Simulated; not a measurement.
Start of a relaxation of (ZnSe)7/(ZnTe)7 zinc blende (110) superlattice on InP:

```yaml
crystal:
  lattice:
    - [4.21475, 0.00000, 0.00000]
    - [0.00000, 5.95575, 0.00000]
    - [0.00000, 0.00000, 29.50325]
  atoms:
    - { symbol: Zn, position: [0.00000, 0.00000, 0.00000] }
    - { symbol: Se, position: [0.50000, 0.25000, 0.00000] }
    - { symbol: Zn, position: [0.50000, 0.50000, 0.06695] }
    - { symbol: Se, position: [0.00000, 0.75000, 0.06695] }
    - { symbol: Zn, position: [0.00000, 0.00000, 0.13389] }
    - { symbol: Se, position: [0.50000, 0.25000, 0.13389] }
    - { symbol: Zn, position: [0.50000, 0.50000, 0.20084] }
    - { symbol: Se, position: [0.00000, 0.75000, 0.20084] }
    - { symbol: Zn, position: [0.00000, 0.00000, 0.26779] }
    - { symbol: Se, position: [0.50000, 0.25000, 0.26779] }
    - { symbol: Zn, position: [0.50000, 0.50000, 0.33473] }
    - { symbol: Se, position: [0.00000, 0.75000, 0.33473] }
    - { symbol: Zn, position: [0.00000, 0.00000, 0.40168] }
    - { symbol: Se, position: [0.50000, 0.25000, 0.40168] }
    - { symbol: Zn, position: [0.50000, 0.50000, 0.47311] }
    - { symbol: Te, position: [0.00000, 0.75000, 0.47311] }
    - { symbol: Zn, position: [0.00000, 0.00000, 0.54902] }
    - { symbol: Te, position: [0.50000, 0.25000, 0.54902] }
    - { symbol: Zn, position: [0.50000, 0.50000, 0.62493] }
    - { symbol: Te, position: [0.00000, 0.75000, 0.62493] }
    - { symbol: Zn, position: [0.00000, 0.00000, 0.70084] }
    - { symbol: Te, position: [0.50000, 0.25000, 0.70084] }
    - { symbol: Zn, position: [0.50000, 0.50000, 0.77675] }
    - { symbol: Te, position: [0.00000, 0.75000, 0.77675] }
    - { symbol: Zn, position: [0.00000, 0.00000, 0.85266] }
    - { symbol: Te, position: [0.50000, 0.25000, 0.85266] }
    - { symbol: Zn, position: [0.50000, 0.50000, 0.92857] }
    - { symbol: Te, position: [0.00000, 0.75000, 0.92857] }
```

Method: PBE (plane waves to 420 eV, PAW). Spin–orbit coupling is left out. Its k-point mesh 6×4×1, Fermi–Dirac width 0.01 eV.

Held fixed: cell quantities a, b, angles; free forces relaxed under 0.02 eV/Å.

Question: What does it relax into, and how much energy is released?

Answer: The energy falls by 0.220 eV, and the end has space group Pmm2, which the start had and the run cannot lower.

```yaml
crystal:
  lattice:
    - [4.21475, 0.00000, 0.00000]
    - [0.00000, 5.95575, 0.00000]
    - [0.00000, 0.00000, 29.54081]
  atoms:
    - { symbol: Zn, position: [0.00000, 0.01470, 0.00113] }
    - { symbol: Se, position: [0.50000, 0.25050, 0.00020] }
    - { symbol: Zn, position: [0.50000, 0.51231, 0.06667] }
    - { symbol: Se, position: [0.00000, 0.75264, 0.06717] }
    - { symbol: Zn, position: [0.00000, 0.01090, 0.13404] }
    - { symbol: Se, position: [0.50000, 0.25315, 0.13368] }
    - { symbol: Zn, position: [0.50000, 0.51015, 0.20084] }
    - { symbol: Se, position: [0.00000, 0.75259, 0.20084] }
    - { symbol: Zn, position: [0.00000, 0.01090, 0.26763] }
    - { symbol: Se, position: [0.50000, 0.25315, 0.26800] }
    - { symbol: Zn, position: [0.50000, 0.51231, 0.33501] }
    - { symbol: Se, position: [0.00000, 0.75264, 0.33451] }
    - { symbol: Zn, position: [0.00000, 0.01470, 0.40054] }
    - { symbol: Se, position: [0.50000, 0.25050, 0.40147] }
    - { symbol: Zn, position: [0.50000, 0.48408, 0.47142] }
    - { symbol: Te, position: [0.00000, 0.75005, 0.47321] }
    - { symbol: Zn, position: [0.00000, 0.98657, 0.54931] }
    - { symbol: Te, position: [0.50000, 0.24947, 0.54843] }
    - { symbol: Zn, position: [0.50000, 0.48701, 0.62460] }
    - { symbol: Te, position: [0.00000, 0.74862, 0.62506] }
    - { symbol: Zn, position: [0.00000, 0.98792, 0.70084] }
    - { symbol: Te, position: [0.50000, 0.24933, 0.70084] }
    - { symbol: Zn, position: [0.50000, 0.48701, 0.77708] }
    - { symbol: Te, position: [0.00000, 0.74862, 0.77662] }
    - { symbol: Zn, position: [0.00000, 0.98657, 0.85237] }
    - { symbol: Te, position: [0.50000, 0.24947, 0.85325] }
    - { symbol: Zn, position: [0.50000, 0.48408, 0.93026] }
    - { symbol: Te, position: [0.00000, 0.75005, 0.92847] }
```
